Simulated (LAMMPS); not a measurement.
Consider a symmetric tilt boundary about [001] in Pd (fcc), boundary plane (520) of one grain on (5-20) of the other (0 K).

Model: classical force field (static), pair style eam, the elements' _u3.eam files (universal-3 set of Foiles, Baskes and Daw) (LAMMPS).

| Item | Result |
|---|---|
| boundary energy (lowest found) | 0.930 J/m² |
| excess volume | 0.23 Å |
| Σ | 29 |
| rotation about the axis | 43.60 ° |
| disorientation (full cubic symmetry) | 43.60 ° |
| largest excess energy of an atom | 0.44 eV |
| lattice constant at 0 K | 3.890 Å |
| cost | roughly 40 core-seconds |

Potential: the _u3.eam files of the LAMMPS distribution; the Cu file's header cites Foiles et al, Phys Rev B, 33, 7983 (1986).
